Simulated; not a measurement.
Base system: GeTe (space group R3m, No. 160; a = 4.1622 Å, c = 10.4635 Å (hexagonal axes)).

The change: an isotropic linear strain of −1.23 %, atoms relaxed at fixed cell.

Levels (PAW): PBEsol (420 eV, no spin-orbit coupling); r2SCAN (500 eV, no spin-orbit coupling).

The geometry is relaxed with PBEsol.

| Quantity | Result |
|---|---|
| PBEsol lowest conduction level above the VBM at special points | L 0.36 eV; T 0.47 eV; H₀ 1.12 eV; H₂ 1.12 eV |
| PBEsol pressure | 1.89 GPa |
| PBEsol gap character | direct at L |

With r2SCAN at the same geometry, the lowest conduction level above the VBM at special points changes from L 0.36 eV; T 0.47 eV; H₀ 1.12 eV; H₂ 1.12 eV to L 0.27 eV; T 0.32 eV; H₀ 1.07 eV; H₂ 1.07 eV; the pressure increases by 2.026 GPa, from 1.89 GPa to 3.91 GPa; the gap character becomes indirect, T → L (PBEsol: direct at L).

Single points use the geometry relaxed with PBEsol. Their cutoffs differ, which shifts pressures a little. Spin-orbit coupling, missing from the scalar runs, can matter with Te. No phonon test of stability was made. The zero or small gap of GeTe under isotropic strain −1.23 % can change with the level of theory.
